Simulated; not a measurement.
Here is InSb in the rocksalt structure, not its ordinary zincblende one. The cell is stretched equally along x and y and held there, with its height along z relaxed:

```xyz
2
Lattice="4.4848 0.0000 0.0000 0.0000 4.4848 0.0000 2.2424 -2.2424 2.9980" Properties=species:S:1:pos:R:3 pbc="T T T"
Sb     0.0000     0.0000     0.0000
In     4.4848     0.0000     2.9980
```

No spin polarisation.

Method: r2SCAN, PAW, cutoff 500 eV, no spin-orbit coupling. Γ-centred 13×13×13 mesh, Fermi–Dirac width 0.05 eV.

Q: What is the computed pressure?

A: -2.7 GPa.

Q: What band gap does the calculation give?

A: Zero.

Q: What space group does the calculation give?

A: I4/mmm (No. 139).

Relaxations can't break the symmetry they start with, and stability was not tested. The zero gap belongs to this stretched rocksalt-type cell and says nothing about zincblende InSb.
